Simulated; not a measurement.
## TlBr, response to strain

Take TlBr in the CsCl type structure (space group Pm-3m, No. 221; a = 4.0532 Å) as the base. Axes: x, y, z lie along the cube axes.

Strains are applied to the cell and any free atomic positions relax; under biaxial strain the out-of-plane vector relaxes too.

All numbers come from Kohn–Sham DFT with the PBE functional, run with PAW and 420 eV plane waves, no spin-orbit coupling.

```json
[
 {"biaxial strain, plane normal [001], relaxed out of plane (%)": "0", "out-of-plane strain (%)": "0.00"},
 {"biaxial strain, plane normal [001], relaxed out of plane (%)": "0.5", "out-of-plane strain (%)": "-0.34"},
 {"biaxial strain, plane normal [001], relaxed out of plane (%)": "1", "out-of-plane strain (%)": "?"},
 {"biaxial strain, plane normal [001], relaxed out of plane (%)": "1.5", "out-of-plane strain (%)": "-0.94"},
 {"biaxial strain, plane normal [001], relaxed out of plane (%)": "2", "out-of-plane strain (%)": "-1.21"},
 {"biaxial strain, plane normal [001], relaxed out of plane (%)": "2.5", "out-of-plane strain (%)": "-1.47"},
 {"biaxial strain, plane normal [001], relaxed out of plane (%)": "3", "out-of-plane strain (%)": "-1.72"}
]
```

Question: Fit ε⊥ = −νε + γε² (strains in %) to the rows shown and predict the withheld row.

Answer: Least squares on the printed values gives ν = 0.68 (the biaxial Poisson response) and γ = 0.036 (largest residual 0.01 %); this predicts -0.64 %, and the run gives -0.64 %, in agreement.

Stability against distortions was not tested.
